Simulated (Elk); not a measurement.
Band structure of a sheet of Te2Pt (3 atoms in the cell).

```yaml
crystal:
  lattice:
    - [4.01356, 0.00000, 0.00000]
    - [-2.00678, 3.47585, 0.00000]
    - [0.00000, 0.00000, 17.26327]
  atoms:
    - { symbol: Pt, position: [0.00000, 0.00000, 0.50000] }
    - { symbol: Te, position: [0.33333, 0.66667, 0.59452] }
    - { symbol: Te, position: [0.66667, 0.33333, 0.40548] }
```

Computed with PBE, all-electron FP-LAPW, Elk's shipped species files, APW+lo basis with extra local orbitals (Elk).

Settings: xctype = 20; rgkmax = 7.5; stype = 3; swidth = 0.00367493 Ha; ngridk = 8 8 1; gmaxvr = 16 1/bohr; nxlo = 2; lorbcnd = true; rmtscf = 0.93; lmaxi = 3.

The starting cell was generated: these elements placed on a structure prototype, without a prior relaxation; it need not be a known phase or ordering of this composition. Spin-orbit coupling is off. Spin polarisation is off. Values depend on the basis (sphere radii, cutoffs, local orbitals), which need not be converged.

Levels in eV from the Fermi level, bands 28 to 35:
```json
[
 {"point": "Γ", "28": "-2.36", "29": "-1.33", "30": "-0.02", "31": "-0.02", "32": "1.69", "33": "1.69", "34": "3.19", "35": "4.21"},
 {"point": "M", "28": "-2.52", "29": "-2.31", "30": "-2.01", "31": "-1.57", "32": "0.98", "33": "1.29", "34": "2.51", "35": "4.63"},
 {"point": "K", "28": "-2.75", "29": "-2.68", "30": "-1.63", "31": "-1.63", "32": "0.48", "33": "0.48", "34": "3.24", "35": "5.83"}
]
```

No band crosses the Fermi level by more than 0.03 eV along this path.
